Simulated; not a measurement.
# How the band gap of LaCl₃ (P6₃/m, No. 176; structure not from a measured cell) moves with the method

No measured value is used here.

```tsv
level (code)	value (eV)	cell (Å³/atom)
LDA	3.90	24.78
PBEsol	3.89	25.84
r²SCAN	(withheld)	27.01
r²SCAN-D4	4.39	26.60
r²SCAN+rVV10	(withheld)	26.34
HSE06	5.76	27.01
PBE0	6.51	27.01
```

Task: Some entries are withheld; supply them.

Result: 
- r²SCAN, value (eV): 4.34
- r²SCAN+rVV10, value (eV): 4.43

Computed values are for a static lattice. Levels without +SOC have no spin–orbit coupling; where heavier elements are present it shifts gaps, mostly down, and can invert bands.  LDA, PBEsol, r²SCAN, r²SCAN-D4, r²SCAN+rVV10, HSE06, PBE0: the gap is read on the k mesh or supercell of the run alone and can be too large. LDA, PBEsol, r²SCAN, r²SCAN-D4, r²SCAN+rVV10: the relaxation could not lower the start's symmetry, so the cell can be a saddle point above a distorted one. Values are at the level's own equilibrium cell; HSE06 at the r²SCAN cell; PBE0 at the r²SCAN cell. K meshes differ between the levels. The program's density-functional and Hartree–Fock values are scalar-relativistic unless marked +SOC, with PAW data made under PBE.
